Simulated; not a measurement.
## Electron-phonon data for Zn under load (space group Fm-3m)

Input:

```xyz
1
Lattice="0.0000 1.8870 1.8870 1.8870 0.0000 1.8870 1.8870 1.8870 0.0000" Properties=species:S:1:pos:R:3 pbc="T T T"
Zn     0.0000     0.0000     0.0000
```

These are PBEsol, DFPT electron-phonon coupling, linearised Boltzmann equation (plane waves, PAW, scalar-relativistic) values and carry that method's errors. Condition of this run: hydrostatic pressure 5 GPa (the target of the relaxation). Cell: relaxed with this functional, without spin-orbit coupling, then loaded as said.

| Item | Value |
|---|---|
| resistivity at 300 K | 4.2 μΩ·cm |
| resistivity at 77 K | 0.75 μΩ·cm |
| electron mean free path at 300 K (weighted by the current that each state carries) | 14.9 nm |
| resistivity times mean free path for one path shared by all states (from the Fermi surface's area) | 5.8 ×10⁻¹⁶ Ω·m² |
| density of states at the Fermi level | 0.144 states/(eV·spin·cell) |
| Drude plasma energy | 11.6 eV |

A metal at this level (no band gap). Only scattering by harmonic phonons is included (no impurities, grain boundaries, electron-electron scattering or thermal expansion). Spin-orbit coupling is left out. Halving the electron mesh (40x40x40) moves the resistivity by up to 1 % at 300 K, the mean free path by up to 3 %. Smearing 0.20 eV; phonons on a 6x6x6 q mesh, which this run doesn't test and which matters most at low temperature.

Zn under load (space group Fm-3m) is not the form stable at room temperature and pressure; it is a metastable, high-pressure, high- or low-temperature or hypothetical form.
